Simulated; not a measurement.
# GaN (zinc blende type) under epitaxial strain on (001)

In-plane vectors held, the normal and the atoms relaxed at PBE; strains carry about 0.1 % of mesh error. Materials are held in the type named, stable or not.

Levels used, each named beside its values: PBE (plane waves to 420 eV, PAW); r2SCAN (plane waves to 500 eV, PAW); PBE with spin-orbit coupling (plane waves to 420 eV, PAW); HSE06 (plane waves to 420 eV, PAW); HSE06 with spin-orbit coupling (plane waves to 420 eV, PAW). Geometries and values that name no level are of the first. Values not marked SOC have no spin–orbit coupling; PBE gaps are too small against experiment. HSE06 ran on meshes of its own (7×7×4, 6×6×4, 5×5×4, 6×6×5); its edges and gaps are taken over the mesh and over extra points off it, mostly where PBE has its edges.

```
in-plane lattice of  strain a1 (%)  strain a2 (%)  strain along the normal (%)  PBE gap (eV)  HSE06 gap (eV)  HSE06+SOC gap (eV)
-------------------  -------------  -------------  ---------------------------  ------------  --------------  ------------------
AlN -2 %                     -5.13          -5.13                        +5.01          1.67            2.93                2.93
SiC                          -3.71          -3.71                        +3.67          1.64            2.89                2.88
AlN                          -3.20          -3.20                          ___          1.63            2.87                   –
GaN -3 %                     -3.00          -3.00                        +2.99          1.63            2.87                2.87
AlN +1 %                     -2.23          -2.23                        +2.25          1.60            2.84                2.84
AlN +2 %                     -1.26          -1.26                          ___          1.58            2.80                2.80
GaN -1 %                     -1.00          -1.00                        +1.01          1.57            2.79                2.79
AlN +3 %                     -0.29          -0.29                        +0.30          1.55            2.76                2.76
BP                            0.00           0.00                         0.00          1.54            2.75                2.75
GaN +2 %                     +2.00          +2.00                        -2.13          1.30            2.50                   –
BAs                          +5.74          +5.74                        -6.38          0.91            2.07                   –
InN -2 %                     +8.78          +8.78                       -10.05          0.62               –                   –
InN                         +11.00         +11.00                          ___           ___               –                   –
InN +1 %                    +12.11         +12.11                       -14.03          0.30               –                   –
```

Question: What belongs in the gaps?

Answer: 
- AlN, strain along the normal (%): +3.18
- InN, PBE gap (eV): 0.41
- InN, strain along the normal (%): -12.73
- AlN +2 %, strain along the normal (%): +1.28
